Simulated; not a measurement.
V2N, element substitutions

Take V2N (space group P-31m, No. 162; a = 4.850 Å, c = 4.490 Å; a cell from a computed database, its experimental status unchecked) as the base.

Each row replaces one element on all its sites; cell and atoms are relaxed.

Computed with plane-wave PAW DFT at the PBEsol level (unnamed code 420 eV), without spin-orbit coupling.

| variant | volume per atom | c/a ratio |
|---|---|---|
| base | 10.16 Å³ | 0.926 |
| N → F | 13.09 Å³ | 0.932 |
| V → Zr | [?] | 0.921 |
| N → P | 14.72 Å³ | [?] |

Task: What belongs in the blanks?

Result: 
- V → Zr, volume per atom: 15.56 Å³
- N → P, c/a ratio: 0.862

No phonon test of stability was made. As relaxed here, V2F, Zr2N and V2P are hypothetical phases, not in the database extracts checked. Seeded moments were not kept for N → F, the base and N → P. No Hubbard U is applied, and correlation can decide whether such a compound is a metal. All final runs are without spin polarisation. An odd electron count without spin: V2F, V2N, Zr2N and V2P.
